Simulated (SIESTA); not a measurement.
SIESTA run on LiCuAuO₂ (Cm, 5 atoms in the cell): relaxation of cell and atoms.

Method of the run: LDA PW92 without spin polarisation (the cell has an odd number of electrons, 53, and a magnetic state wasn't tried), numerical atomic orbitals DZP, PseudoDojo LDA standard norm-conserving potentials (rewritten from UPF to PSML) (SIESTA).

```
LiCuAuO2
1.0
    2.83519    -1.65589     0.00000
    2.83519     1.65589     0.00000
   -2.03778     0.00000     7.28757
Li Cu Au O
1 1 1 2
Direct
  0.57419   0.57419   0.75128
  0.46189   0.46189   0.36133
  0.01625   0.01625   0.05170
  0.91951   0.91951   0.77852
  0.12192   0.12192   0.34883
```

Reference input (self-consistent single point, DFT, LDA PW92, numerical atomic orbitals DZP, PseudoDojo LDA standard norm-conserving potentials (rewritten from UPF to PSML)): XC.functional = LDA; XC.authors = PW92; potentials = PseudoDojo LDA standard; PAO.BasisSize = DZP; PAO.EnergyShift = 0.005 Ry; MeshCutoff = 300 Ry; kgrid.MonkhorstPack = 9 9 4; OccupationFunction = MP; OccupationMPOrder = 0; ElectronicTemperature = 1160.45 K; PAO.Polarization.NonPerturbative = true; MaxSCFIterations = 150. This run's input differs from it in these lines:

```diff
@@ -48,2 +48,7 @@
 Diag.ParallelOverK           true
+MD.TypeOfRun                 CG
+MD.Steps                     40
+MD.MaxForceTol               0.02 eV/Ang
+MD.VariableCell              true
+MD.MaxStressTol              0.05 GPa
 WriteForces                  true
```

Log, with long lists cut:

```
        iscf     Eharris(eV)        E_KS(eV)     FreeEng(eV)     dDmax    Ef(eV) dHmax(eV)
   scf:    1    -9536.967708   -10025.241567   -10025.268731  1.242315 -0.378836109.430648
   scf:    2    -9280.844055   -10016.313634   -10016.328673  3.715641 -2.677650 84.126978
   scf:    3   -10253.658435   -10238.768301   -10238.775596  4.118993 -5.904389 28.229928
   scf:    4   -10259.421821   -10251.555242   -10251.567668  0.272305 -6.665580 21.635069
   scf:    5   -10261.558585   -10257.438927   -10257.453024  0.277802 -6.445638  9.130190
   [... 8 lines left out ...]
   scf:   14   -10259.004706   -10259.004657   -10259.026606  0.000653 -6.170400  0.005663
   scf:   15   -10259.004672   -10259.004665   -10259.026607  0.000182 -6.170240  0.002141
   scf:   16   -10259.004671   -10259.004668   -10259.026608  0.000084 -6.170175  0.001040
   scf:   17   -10259.004672   -10259.004670   -10259.026608  0.000056 -6.170151  0.000851
SCF Convergence by DM+H criterion
max |DM_out - DM_in|         :     0.0000558153
max |H_out - H_in|      (eV) :     0.0008511844
SCF cycle converged after 17 iterations

Using DM_out to compute the final energy and forces

siesta: E_KS(eV) =           -10259.0047

siesta: E_KS - E_eggbox =    -10259.0047

siesta: Atomic forces (eV/Ang):
     1   -0.018713   -0.000000    0.069378
   [... lines left out ...]
siesta: Pressure (static):        -71.02298236  kBar
siesta: Pressure (total):        -71.02298236  kBar
No target stress found, assuming hydrostatic MD.TargetPressure.
Target stress (kBar)
   [... lines left out, up to the last step ...]
outcell: Cell volume (Ang**3)        :     56.5858
        iscf     Eharris(eV)        E_KS(eV)     FreeEng(eV)     dDmax    Ef(eV) dHmax(eV)
siesta: Pressure (static):          1.98345844  kBar
siesta: Pressure (total):          1.98345844  kBar
outcell: Cell volume (Ang**3)        :     56.5858
siesta: FreeEng =    -10259.675434
   [... lines left out ...]
   3 18.193   1.947   0.751  -0.177   1.992   1.964   1.992   0.170   0.126
              0.202   1.721   1.730   1.461   1.749   1.790   0.177   0.182

              0.106   0.168   0.142

Species: O
Atom  Qatom  Qorb
               2s      2s      2py     2pz     2px     2py     2pz     2px
               3dxy    3dyz    3dz2    3dxz    3dx2-y2
   4  6.757   1.830  -0.030   1.969   1.561   1.927  -0.220  -0.146  -0.208
              0.005   0.014   0.032   0.016   0.008
   5  6.871   1.816  -0.021   1.957   1.853   1.919  -0.297  -0.233  -0.270
              0.024   0.033   0.030   0.027   0.032

mulliken: Qtot =       53.000

Mulliken Atomic Populations:
Atom #   charge [q] valence [e]  Species
     1     0.047047    2.952953  Li
     2     0.773387   18.226613  Cu
     3     0.807112   18.192888  Au
     4    -0.756569    6.756569  O
     5    -0.870977    6.870977  O
 Total     0.000000
```

The relaxation ended unconverged at its limit of 40 steps: the largest force was still 0.43 eV/Å, and the small final pressure hides stress components of up to 3.7 GPa. The final volume and charges are thus not those of a relaxed structure. 

The starting cell comes from a database of computed structures (which also holds hypothetical and non-ambient phases and stackings), without a prior relaxation at this level. Values carry the incompleteness of an atom-centred basis.

Cost on one core of a shared machine: roughly 10 min.
